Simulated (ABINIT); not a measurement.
```
CELL_PARAMETERS angstrom
     -1.56713     1.56713     1.56713
      1.56713    -1.56713     1.56713
      1.56713     1.56713    -1.56713
ATOMIC_POSITIONS crystal
  Mo 0.00000 0.00000 0.00000
```

Method: LDA (PW92), PAW (JTH v2.0 LDA PAW) (plane waves; ABINIT).

The set-up and first iterations of an ABINIT log for Mo (Im-3m, 1 atom in the cell):

```
 Symmetries : space group Im -3 m (#229); Bravais cI (body-center cubic)

 -outvars: echo values of preprocessed input variables --------
            acell      1.0000000000E+00  1.0000000000E+00  1.0000000000E+00 Bohr
             ecut      1.99916330E+01 Hartree
              ixc           7
         kptrlatt       11    0    0      0   11    0      0    0   11
          kptrlen      5.64229538E+01
            natom           1
            nband           7
            ngfft          24      24      24
          ngfftdg          30      30      30
             nkpt          56
            nstep         100
             nsym          48
           ntypat           1
           occopt           3
        pawecutdg      3.99832660E+01 Hartree
            rprim     -2.9614370531E+00  2.9614370531E+00  2.9614370531E+00
                       2.9614370531E+00 -2.9614370531E+00  2.9614370531E+00
   [... lines left out ...]
           tsmear      3.67493254E-03 Hartree
            typat      1
           useylm           1
            znucl       42.00000

== DATASET  1 ==================================================================

 Exchange-correlation functional for the present dataset will be:
  LDA: Perdew-Wang 92 LSD fit to Ceperley-Alder data - ixc=7
 Citation for XC functional:
  J.P.Perdew and Y.Wang, PRB 45, 13244 (1992)

 Real(R)+Recip(G) space primitive vectors, cartesian coordinates (Bohr,Bohr^-1):
 R(1)= -2.9614371  2.9614371  2.9614371  G(1)=  0.0000000  0.1688370  0.1688370
 R(2)=  2.9614371 -2.9614371  2.9614371  G(2)=  0.1688370  0.0000000  0.1688370
 R(3)=  2.9614371  2.9614371 -2.9614371  G(3)=  0.1688370  0.1688370  0.0000000
 Unit cell volume ucvol=  1.0388851E+02 bohr^3
 Angles (23,13,12)=  1.09471221E+02  1.09471221E+02  1.09471221E+02 degrees

 Coarse grid specifications (used for wave-functions):

 getcut: wavevector=  0.0000  0.0000  0.0000  ngfft=  24  24  24
         ecut(hartree)=     19.992   => boxcut(ratio)=   2.32466

 Fine grid specifications (used for densities):

 getcut: wavevector=  0.0000  0.0000  0.0000  ngfft=  30  30  30
         ecut(hartree)=     39.983   => boxcut(ratio)=   2.05473

   3.80030290E+02                                ecore*ucvol(ha*bohr**3)

 newkpt: prtvol=0 or 1, do not print more k-points.
_setup2: Arith. and geom. avg. npw (full set) are     443.721     443.699
--- !BeginCycle
solver: {iscf: 17, nstep: 100, nline: 4, wfoptalg: 10, }
tolerances: {tolvrs: 1.00E-10, }
...

     iter   Etot(hartree)      deltaE(h)  residm     nres2
 ETOT  1  -68.647089602934    -6.865E+01 1.442E+00 2.537E+00
 ETOT  2  -69.047438542235    -4.003E-01 5.244E-02 2.307E+00
 ETOT  3  -69.045155104065     2.283E-03 5.775E-02 4.951E-01
 ETOT  4  -69.045288133008    -1.330E-04 1.777E-03 1.388E-02
 ETOT  5  -69.045657849397    -3.697E-04 3.113E-03 1.900E-04
```

Q: Will this run converge, and how will it end?

A: The run ended unconverged after 100 iterations. It gives no final result for the task that was set. The 7 bands just hold the 14 valence electrons, so every band is full at every k-point and the smearing can't act. Mo is a metal and needs partly filled and empty bands, so the energy, Fermi level and pressure below aren't those of its ground state, and more iterations wouldn't mend that: nband must be raised. The log goes on:

```
   [... 91 lines left out ...]
 ETOT 97  -69.045915519824    -4.118E-09 2.750E-07 1.055E-08
 ETOT 98  -69.045915523832    -4.008E-09 2.299E-07 5.220E-09
 ETOT 99  -69.045915527728    -3.896E-09 2.605E-07 9.851E-10
 ETOT  100  -69.045915531528    -3.801E-09 2.176E-07 7.415E-09

 Cartesian components of stress tensor (hartree/bohr^3)
  sigma(1 1)= -6.00226746E-06  sigma(3 2)=  0.00000000E+00
  sigma(2 2)= -6.00226746E-06  sigma(3 1)=  0.00000000E+00
  sigma(3 3)= -6.00226746E-06  sigma(2 1)=  0.00000000E+00
 scprqt:  WARNING -
  nstep=  100 was not enough SCF cycles to converge;
  density residual=  7.415E-09 exceeds tolvrs=  1.000E-10

 ----iterations are completed or convergence reached----

 reduced coordinates (array xred) for    1 atoms
       0.000000000000      0.000000000000      0.000000000000
 cartesian forces (eV/Angstrom) at end:
    1     -0.00000000000000    -0.00000000000000    -0.00000000000000
 frms,max,avg= 0.0000000E+00 0.0000000E+00   0.000E+00  0.000E+00  0.000E+00 e/A
 length scales=  1.000000000000  1.000000000000  1.000000000000 bohr
              =  0.529177208590  0.529177208590  0.529177208590 angstroms
 Fermi (or HOMO) energy (hartree) =   0.72879   Average Vxc (hartree)=  -0.47396
 Eigenvalues (hartree) for nkpt=  56  k points:
 prteigrs : prtvol=0 or 1, do not print more k-points.

--- !EnergyTerms
kinetic             :  9.62107232985639E+00
hartree             :  1.00017419854102E+01
xc                  : -3.84470544227424E+00
   [... lines left out ...]
local_psp           : -3.65173557206633E+01
internal            : -6.90459064040979E+01
'-kT*entropy'       : -1.75418377146991E-14
total_energy        : -6.90459064040979E+01
total_energy_eV     : -1.87883466312354E+03
...

-Cartesian components of stress tensor (GPa)         [Pressure=  1.7659E-01 GPa]
- sigma(1 1)= -1.76592776E-01  sigma(3 2)=  0.00000000E+00
- sigma(2 2)= -1.76592776E-01  sigma(3 1)=  0.00000000E+00
- sigma(3 3)= -1.76592776E-01  sigma(2 1)=  0.00000000E+00

 Calculation completed.
```

The starting cell has typed, rounded lattice constants, without a prior relaxation at this level. Its lattice was rescaled by up to half a per cent.

The run was DFT, LDA (PW92), plane waves, PAW (JTH v2.0 LDA PAW). Main settings of its input:

pseudos: [Mo.LDA_PW-JTH.xml]
ecut: 544 eV
pawecutdg: 1088 eV
ixc: 7
occopt: 3
tsmear: 0.1 eV
ngkpt: 11 11 11
nshiftk: 1
shiftk: 0 0 0
potentials: JTH v2.0 LDA PAW
nband: 7
kptopt: 1

These are the values that this program gave, and no reference: the one-centre exchange-correlation terms come from a truncated expansion.
